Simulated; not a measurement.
## PBE against r2SCAN: C, biaxial strain −3.51 %, plane normal [001], relaxed out of plane

Consider C in the diamond structure (space group Fd-3m, No. 227; a = 3.5716 Å). Axes: x, y, z lie along the cube axes.

(Cell as relaxed with PBE.)

Levels (PAW, earlier PAW set): PBE (420 eV, no spin-orbit coupling); r2SCAN (500 eV, no SOC).

Each level relaxes its own structure.

```tsv
base	PBE	r2SCAN
volume per atom	5.70 Å³	5.64 Å³
lattice parameter a	3.572 Å	3.560 Å
band gap	4.13 eV	4.36 eV
```

Now apply this change: biaxial strain −3.51 %, plane normal [001], relaxed out of plane (Cartesian); in-plane vectors clamped, the third vector and the atoms free.

```tsv
quantity	PBE	r2SCAN
band gap	3.68 eV	…
volume per atom	5.35 Å³	…
mean in-plane stress (compression positive)	+45.9 GPa	…
```

Predict the r2SCAN column.


- band gap, r2SCAN: 3.90 eV
- volume per atom, r2SCAN: 5.29 Å³
- mean in-plane stress (compression positive), r2SCAN: +48.3 GPa

PBE's band gap lies 0.22 eV below r2SCAN's; PBE's volume per atom lies 0.06 Å³ above r2SCAN's (1.0 %); PBE's in-plane stress lies 2.47 GPa below r2SCAN's. Neither level is exact; r2SCAN is the comparison here, not a measurement.

Stability against distortions was not tested.
